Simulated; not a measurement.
Base system: ScF₃ in the ReO3 type structure (space group Pm-3m, No. 221; a = 4.020 Å).

Levels (PAW): PBEsol (420 eV, spin-orbit coupling left out); r2SCAN (500 eV, spin-orbit coupling left out); HSE06 (420 eV, spin-orbit coupling left out).

At the geometry relaxed with PBEsol, these levels gave the following band gaps, in shuffled order: (a) 7.02 eV, (b) 6.26 eV, (c) 8.84 eV.

Q: Match each gap to its level.

A: (a) r2SCAN; (b) PBEsol; (c) HSE06.

Single points use the geometry relaxed with PBEsol. HSE06 was sampled on its mesh, a few special points and the semilocal edge points, so its gap is an upper bound. No phonon test of stability was made. The base started in R32 and relaxed to Pm-3m at this level. The final runs are not spin-polarised.
